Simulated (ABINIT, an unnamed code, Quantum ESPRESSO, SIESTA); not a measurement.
One structure in several programs: NaLiZnS₂ (P3m1, 5 atoms in the cell)

Self-consistent single point.

```
NaLiZnS2
1.0
    3.98206     0.00000     0.00000
   -1.99103     3.44856     0.00000
    0.00000     0.00000     6.82385
Na Li Zn S
1 1 1 2
Cartesian
  0.00000   0.00000   0.17851
  0.00000   2.29904   2.43373
  1.99103   1.14952   4.17367
  0.00000   2.29904   5.00741
  1.99103   1.14952   1.85431
```

Shared settings, as the unnamed code writes them: kpoints.mp_grid.grid = 10 10 5; scf.occupations.method = fixed. Potentials and cutoffs stand in the table.

| code | model | pressure (GPa) | largest force (eV/Å) | gap on the mesh (eV) | cutoff |
|---|---|---|---|---|---|
| Quantum ESPRESSO | PBEsol+U, GBRV 1.5 ultrasoft (PBESOL) pseudopotentials | -1.83 | 0.100 | 1.749 | 50 Ry |
| ABINIT | PBEsol+U, PAW (JTH v2.0 PBE PAW, files made for PBE) | -1.90 | 0.135 | 1.817 | 816 eV |
| SIESTA | GGA PBEsol+U, numerical atomic orbitals DZP, PseudoDojo PBEsol standard norm-conserving potentials (rewritten from UPF to PSML) | -0.87 | – | 1.949 | grid 300 Ry |
| unnamed code | PBEsol+U, PAW files made with PBE | -1.90 | 0.112 | 1.737 | 30.9 Ry |

Size of the force on each atom (eV/Å): Sizes of forces hide their directions.

```json
[
 {"code": "Quantum ESPRESSO", "Na1": "0.005", "Li2": "0.007", "Zn3": "0.016", "S4": "0.100", "S5": "0.072"},
 {"code": "ABINIT", "Na1": "0.003", "Li2": "0.004", "Zn3": "0.004", "S4": "0.135", "S5": "0.125"},
 {"code": "unnamed code", "Na1": "0.008", "Li2": "0.015", "Zn3": "0.002", "S4": "0.112", "S5": "0.087"}
]
```

Hubbard term: U Zn-3d 6 eV in every program, on ortho-atomic projectors in Quantum ESPRESSO and the unnamed code, and on the program's own local projectors in ABINIT and SIESTA.

A dash marks a value that a program does not give, or that is left out as unsure.

Gaps are read on the mesh.

On the unnamed code's run: spin polarisation is off. The U value is a test value.

The spread over the programs that give each value: pressure within 1.03 GPa; largest force within 0.035 eV/Å; gap on the mesh within 0.212 eV.

SIESTA uses small atom-centred bases, whose incompleteness enters pressures, forces and empty levels differently from a plane-wave cutoff. The unnamed code's pressure is given at a fixed set of plane waves, as the other plane-wave codes print theirs; with its correction for the finite basis it is -1.87 GPa. The same U acts on different projectors in each program, which moves gaps, moments and pressures. In the pressure, SIESTA (by 1.03) lies more than 1 GPa from the median of the plane-wave programs. In the gap, SIESTA (by 0.201) lies more than 0.12 eV from the median of the plane-wave programs.

The starting cell comes from a database of computed structures (which also holds hypothetical and non-ambient phases and stackings), without a prior relaxation at this level.

Keys are those of the unnamed code.
